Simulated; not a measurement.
Start from InP in the zinc blende structure (space group F-43m, No. 216; a = 5.9595 Å). Axes: x, y, z lie along the cube axes.

Calculations: DFT with PBE, PAW potentials and a 420 eV plane-wave cutoff, scalar-relativistic without spin-orbit coupling.

One change was made to it. Results:

The energy goes up by 7.2 meV/atom; the electron mass (principal values) changes from 0.037 mₑ to 0.040, 0.040, 0.052 mₑ; the valence-band top at Γ (three highest levels, from the VBM) changes from 0.00, 0.00, 0.00 eV to 0.00, 0.00, -0.22 eV; the band gap grows by 0.04 eV, from 0.44 eV to 0.48 eV.

Q: Which of these changes matches the shifts? (Under biaxial strain the cell relaxes along the plane normal; under uniaxial strain the other cell lengths are held fixed.)
A. isotropic strain −2.32 %
B. uniaxial strain ε_xx = +1.56 %
C. tensor shear ε_yz = −0.50 %
D. tensor shear ε_xy = −1.59 %
E. biaxial strain −2.22 %, plane normal [001]

A: E, biaxial strain −2.22 %, plane normal [001]. For comparison, the band gap in the other runs: tensor shear ε_yz = −0.50 % gives 0.41 eV; tensor shear ε_xy = −1.59 % gives 0.34 eV; isotropic strain −2.32 % gives 0.83 eV; uniaxial strain ε_xx = +1.56 % gives 0.33 eV.

Masses are band curvatures over ±0.01 Å⁻¹ around the edge. Relaxations keep the symmetry of their start, so a distortion to a lower symmetry or another phase is not found.
